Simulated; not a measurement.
## What uniaxial strain ε_xx = −1.80 % does to ZnO

Consider ZnO in the wurtzite structure (space group P6_3mc, No. 186; a = 3.2300 Å, c = 5.2144 Å). Axes: x lies along a and z along c of the hexagonal cell.

Perturbation: the cell is compressed by 1.80 % along x with no lateral relaxation; the atoms relax in the strained cell.

Method: DFT with PBEsol, PAW potentials and a 420 eV plane-wave cutoff, scalar-relativistic without spin-orbit coupling. Settings: 12×12×7 k-points, 0.05 eV Fermi–Dirac smearing.

| quantity | base | changed | shift |
|---|---|---|---|
| energy relative to the base (free energy F) | 0 meV/atom | +2.4 meV/atom | +2.4 meV/atom |
| pressure (mean of the normal stresses, compression positive) | 0.00 GPa | 2.70 GPa | +2.70 GPa |
| band gap | 0.70 eV | 0.70 eV | -0.009 eV |
| gap character | direct at Γ | direct at Γ | – |
| electron mass | 0.13 mₑ (at Γ) | 0.14 mₑ (at Γ) | – |
| valence-band top at Γ (three highest levels, from the VBM) | 0.00, 0.00, -0.10 eV | 0.00, -0.05, -0.13 eV | – |
| largest internal atomic displacement | – | 0.015 Å | – |
| stress (xx, yy, zz, yz, xz, xy; compression positive) | – | (3.71, 2.33, 2.06, 0.00, 0.00, 0.00) GPa | – |

Final structure:

```yaml
crystal:
  lattice:
    - [3.17182, 0.00000, 0.00000]
    - [-1.58591, 2.79723, 0.00000]
    - [0.00000, 0.00000, 5.21438]
  atoms:
    - { symbol: Zn, position: [0.33391, 0.66782, 0.00274] }
    - { symbol: Zn, position: [0.66609, 0.33218, 0.50274] }
    - { symbol: O, position: [0.33580, 0.67160, 0.37926] }
    - { symbol: O, position: [0.66420, 0.32840, 0.87926] }
```

Cost of the whole job for the changed cell (relaxation, final SCF and bands): around 90 core-seconds (rough).

Effective masses come from finite differences of ±0.01 Å⁻¹. No phonon test of stability was made. Labels are those of the standard path for the cell's own space group.
